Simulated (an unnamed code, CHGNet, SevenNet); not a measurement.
## Elastic constant C12 of white tin (β-Sn): levels of theory against measurement

Reference value: 61.6 GPa (measured, temperature not stated, no zero-point or thermal correction; as tabulated in Blaschke (2018), arXiv:1804.01586).

```tsv
level (code)	value (GPa)	cell (Å³/atom)	difference (%)
SevenNet-l3i5	33.2	28.37	-46
LDA (unnamed code)	64.8	26.17	+5.2
BLYP (unnamed code)	36.0	31.19	-42
PBE (unnamed code)	55.7	28.41	-9.6
PBEsol (unnamed code)	64.2	26.88	+4.2
PBE-D3(BJ) (unnamed code)	64.4	27.21	+4.5
r²SCAN (unnamed code)	59.1	27.05	-4.1
```

The reference's temperature isn't stated, so close values are not ranked against it. Off by more than 25 %, or 35 % on the side where a correction would as a rule narrow the miss (bounds picked here): SevenNet-l3i5 (-46 %), BLYP (-42 %).

The measured value isn't corrected to a static lattice, so vibrations enter the comparison.  PBE-D3(BJ): the dispersion coefficients are held fixed in the derivatives. Values are at the level's own relaxed cell; r²SCAN at the measured cell. Cutoffs differ between the levels. The unnamed code's density-functional and Hartree–Fock values are scalar-relativistic unless marked +SOC, with PAW data made under PBE.

The machine-learned potential SevenNet-l3i5 is trained on DFT data: a solid inside that data is no test of it. CHGNet-r²SCAN has no row, since its relaxation left the white-tin structure: c came out nearly as long as a, where in white tin it is little more than half of a.

Differences are worked out from the printed values.

The unnamed code is an electronic-structure program.
